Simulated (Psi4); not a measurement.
Psi4 1.11, PBE0/def2-svpd, scf_type pk: ethylene carbonate (O=C1OCCO1), 10 atoms. The geometry is a generated start, not checked to be a minimum at this level.

```yaml
task: energy
method: pbe0
basis: def2-svpd
memory: 7 GB
e_convergence: 1e-08
d_convergence: 1e-07
guess: auto, which took SAD (default)
diis_max_vecs: 10 (default)
scf_initial_accelerator: adiis (default)
dft_radial_points: 75 (default)
dft_spherical_points: 302 (default)
basis_functions: 161
grid_points: 214100
```

```xyz
10

O      2.6833    -0.1393    -0.0221
C      1.5009    -0.0784    -0.0124
O      0.6822    -1.1452     0.0592
C     -0.6715    -0.7372     0.0302
C     -0.5925     0.8026    -0.0186
O      0.7973     1.0677    -0.0720
H     -1.1753    -1.1094     0.9281
H     -1.1496    -1.1640    -0.8581
H     -1.0662     1.2260    -0.9098
H     -1.0084     1.2773     0.8756
```

The reference run uses exact four-centre integrals (scf_type = pk). Each setting ran once; only counts and results are compared.

Settings tried, all else as in the reference:
- scf_type = direct, screening = csam (default), ints_tolerance = 1e-05
- scf_type = direct, screening = csam (default), ints_tolerance = 1e-07
- scf_type = direct, screening = density, ints_tolerance = 1e-09
- scf_type = direct, screening = density, ints_tolerance = 1e-07
- scf_type = direct, screening = csam (default), ints_tolerance = 1e-09

Which settings reproduce the reference to 1.0 meV/atom in energy?

Within it: scf_type = direct, screening = csam (default), ints_tolerance = 1e-09; scf_type = direct, screening = density, ints_tolerance = 1e-09; scf_type = direct, screening = density, ints_tolerance = 1e-07; scf_type = direct, screening = csam (default), ints_tolerance = 1e-07; scf_type = direct, screening = csam (default), ints_tolerance = 1e-05. No setting lies outside.

```json
[
 {"setting": "scf_type = direct, screening = csam (default), ints_tolerance = 1e-09", "energy against the reference": "under 0.001 meV/atom"},
 {"setting": "scf_type = direct, screening = density, ints_tolerance = 1e-09", "energy against the reference": "under 0.001 meV/atom"},
 {"setting": "scf_type = direct, screening = density, ints_tolerance = 1e-07", "energy against the reference": "under 0.001 meV/atom"},
 {"setting": "scf_type = direct, screening = csam (default), ints_tolerance = 1e-07", "energy against the reference": "−0.0025 meV/atom"},
 {"setting": "scf_type = direct, screening = csam (default), ints_tolerance = 1e-05", "energy against the reference": "−0.51 meV/atom"}
]
```

Total energies are compared; such shifts often cancel in part in energy differences. Also tried and not ranked: scf_type = direct, screening = density, ints_tolerance = 1e-05 (ended without SCF convergence in 100 iterations). The tolerance is a choice made for this comparison.
